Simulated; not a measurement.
Defect migration in CaSnF6 (R-3): F vacancy, charge state +1. Method: PBE, PAW (plane waves to 420 eV).

96-site cell at the relaxed PBE lattice, the Γ point alone, smearing 0.01 eV, spin-restricted, no finite-size correction. Energies are static. The charge state is imposed; whether it is stable for some Fermi level was not computed. Forms of the defect that were not tried may lie lower.

Barriers: single points on a 2×2×2 k-point mesh shifted by half a step along c at the bands' geometries.

The step: one F atom jumps into the vacancy from a nearby F site; the atom moves 2.51 Å along (-0.05, -0.44, -0.01) of the unit cell; the moving atom starts with neighbours Ca at 2.41; Sn at 1.96 Å and ends with Ca at 2.40; Sn at 1.96 Å.

Problem. What is the computed migration barrier of this step (PBE, PAW)?

Solution. 0.14 eV, the same both ways. At the saddle the moving atom has neighbours Sn at 1.93 Å. The check of the saddle point's order was inconclusive.
